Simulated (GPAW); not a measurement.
Convergence study of the plane-wave cutoff for Tl (P-3m1, 2 atoms in the cell)

```
Tl
1.0
    1.72481    -2.98746     0.00000
    1.72481     2.98746     0.00000
    0.00000     0.00000     5.50344
Tl
2
Direct
  0.33333   0.66667   0.25909
  0.66667   0.33333   0.75000
```

Level of theory: PBE, GPAW PAW datasets PBE (gpaw-data 1.0.1) (plane waves; GPAW).

Base settings: mode = pw; ecut = 600 eV; xc = PBE; kpts = 4 4 2; mesh shift (steps) = 0 0 0; occupations.name = methfessel-paxton; occupations.width = 0.1 eV; occupations.order = 0; nbands = -6; convergence.forces = 0.001 eV/Å.

The second cell is the first with its lattice scaled by 0.98.

The mesh stays at the base's, so the ladder's end is converged at best in this setting alone.

Only quantities that move along the ladder and can be compared are tabulated.

The count of work is k-points × plane waves × bands × iterations; it is no time. 

The starting cell has typed, rounded lattice constants, without a prior relaxation at this level. Its lattice was rescaled by up to half a per cent. One atom was moved a little off its site on purpose. In the base run, with a pressure of about 5 GPa the cell is away from its equilibrium volume at this level. Without a gap this mesh is coarse (it stands for a supercell whose shortest vector is 11 Å).

Steps (ecut): 210 eV; 240 eV; 270 eV; 300 eV; 330 eV; 360 eV; 420 eV; 480 eV; 540 eV; 600 eV; 660 eV; 720 eV; 810 eV; 900 eV; 1050 eV; 1200 eV; 1440 eV.

Q: What is the coarsest ecut that holds the free energy within 5 meV/atom of the last step, with all finer ones?

A: 540 eV, at 0.22 of the last step's count of work; the step before is off by 15 meV/atom.

Q: What is the coarsest ecut that holds the pressure within 1 GPa of the last step, with all finer ones?

A: 480 eV, at 0.17 of the last step's count of work; the step before is off by 3.0 GPa.

Q: What is the coarsest ecut that holds the energy of the compressed cell less the first within 2 meV/atom of the last step, with all finer ones?

A: 420 eV, at 0.18 of the last step's count of work; the step before is off by 3.3 meV/atom.

```tsv
ecut	free energy less the last step's (meV/atom)	energy of the compressed cell less the first (meV/atom)	pressure (GPa)	largest difference of a force vector from the last step's (eV/Å)	count of work / last
210 eV	1022.86	58.55	0.14	0.020	0.040
240 eV	943.87	76.88	3.62	0.010	0.066
270 eV	838.61	77.52	-0.10	0.004	0.082
300 eV	642.28	75.59	-2.69	0.011	0.080
330 eV	441.31	73.71	-2.82	0.005	0.091
360 eV	273.21	68.21	-1.41	0.005	0.11
420 eV	78.79	70.50	2.22	0.002	0.18
480 eV	15.28	71.83	4.36	0.000	0.17
540 eV	2.08	71.54	5.06	0.002	0.22
600 eV	0.58	71.52	5.19	0.003	0.21
660 eV	0.58	71.49	5.19	0.004	0.24
720 eV	0.47	71.45	5.17	0.004	0.47
810 eV	0.21	71.48	5.21	0.004	0.35
900 eV	0.05	71.49	5.21	0.004	0.44
1050 eV	0.01	71.48	5.20	0.003	0.62
1200 eV	0.00	71.48	5.20	0.001	0.76
1440 eV	0.00	71.47	5.18	0.000	1.0
```

The energy difference between the two cells stays within 1 meV/atom of the last step's from 420 eV on, the total only from 600 eV on: much of the error is common to both cells and cancels.

At the lowest cutoff the pressure lies 5.0 GPa under the last step's, the usual sign of Pulay stress in an incomplete plane-wave basis.
